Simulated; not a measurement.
Density of states of TiSi (Pnma) near the Fermi level, PBEsol, rigid bands run with an electronic-structure code.

| E − E_F (eV) | states/eV/cell |
|---|---|
| -1.95 | 4.64 |
| -1.85 | 4.44 |
| -1.75 | 5.47 |
| -1.65 | 5.99 |
| -1.55 | 6.83 |
| -1.45 | 6.68 |
| -1.35 | 6.07 |
| -1.25 | 5.49 |
| -1.15 | 5.35 |
| -1.05 | 5.07 |
| -0.95 | 5.10 |
| -0.85 | 5.12 |
| -0.75 | 4.98 |
| -0.65 | 5.08 |
| -0.55 | 5.23 |
| -0.45 | 4.93 |
| -0.35 | 4.26 |
| -0.25 | 3.63 |
| -0.15 | 2.30 |
| -0.05 | 1.93 |
| 0.05 | 2.20 |
| 0.15 | 2.70 |
| 0.25 | 3.14 |
| 0.35 | 4.62 |
| 0.45 | 5.35 |
| 0.55 | 4.81 |
| 0.65 | 5.42 |
| 0.75 | 5.89 |
| 0.85 | 6.02 |
| 0.95 | 5.99 |
| 1.05 | 6.11 |
| 1.15 | 7.14 |
| 1.25 | 8.88 |
| 1.35 | 11.0 |
| 1.45 | 11.0 |
| 1.55 | 9.33 |
| 1.65 | 8.26 |
| 1.75 | 10.1 |
| 1.85 | 12.1 |

With 8 atoms a cell, what bare Sommerfeld coefficient γ = (π²/3) k_B² N(E_F) follows?

N(E_F) ≈ 2.0 states/eV a cell at 300 K, so γ ≈ 0.60 mJ/(mol of atoms·K²), before electron-phonon enhancement.

How far does the Fermi level move in a rigid band for 0.1 electron a cell added or removed?

48 meV and -50 meV.

A metal at this level (no band gap); rigid bands, thermally averaged at 300 K, both spins. Spin-orbit coupling is left out. Geometry: cell and atoms relaxed with PBEsol.

TiSi (Pnma) is the known FeB-type phase of titanium monosilicide.
